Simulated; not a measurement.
Defect migration in monolayer 1H MoS2: S vacancy, neutral cell. The step: one S atom jumps into the vacancy from a nearby S site; the atom moves 3.02 Å along (-0.95, 0.00, 0.00) of the unit cell; the moving atom starts with neighbours 2 Mo at 2.40, Mo at 2.44; S at 3.10, S at 3.11 Å and ends with 2 Mo at 2.40, Mo at 2.44; S at 3.10, S at 3.11 Å. A PBE band (plane-wave PAW, the Γ point alone, 48 host sites, 57 SCF runs with any check of the saddle's order, static, no finite-size correction) gives a forward barrier of 2.37 eV. The program found a first-order saddle point. The charge state is imposed; whether it is stable for some Fermi level was not computed. Forms of the defect that were not tried may lie lower.

Single points at the band's start and saddle point can refine it. Rough cost of one point, in units of the band's mean SCF on the same machine:

| Level | Cost of one point |
|---|---|
| PBE, a 2×2×1 k-point mesh through Γ | about 3 |
| r2SCAN at 500 eV, the Γ point alone | about 4 |

Q: Which of these move the barrier by more than 0.1 eV, and how far does each move it?

A: PBE, a 2×2×1 k-point mesh through Γ: -0.06 eV; r2SCAN at 500 eV, the Γ point alone: +0.21 eV. Each functional is compared with PBE at the same k-points.

The program is a code for electronic structure.
